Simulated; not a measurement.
Start from YOF (space group P4/nmm, No. 129; a = 3.8109 Å, c = 5.4213 Å; a cell from a computed database, its experimental status unchecked).

Levels (PAW): PBEsol (420 eV, no spin-orbit coupling); HSE06 (420 eV, spin-orbit coupling left out).

The geometry is relaxed with PBEsol.

| Quantity | Result |
|---|---|
| PBEsol lowest conduction level above the VBM at special points | Γ 5.03 eV; M 5.16 eV; X 5.55 eV |

Question: What does HSE06 give at this geometry for the lowest conduction level above the VBM at special points?

Answer: The lowest conduction level above the VBM at special points becomes Γ 6.75 eV; M 6.88 eV; X 7.29 eV (PBEsol: Γ 5.03 eV; M 5.16 eV; X 5.55 eV).

Single points use the geometry relaxed with PBEsol. HSE06 gaps are upper bounds (no full band path). The levels and masses belong to the bands next to the band gap. Stability against distortions was not tested.
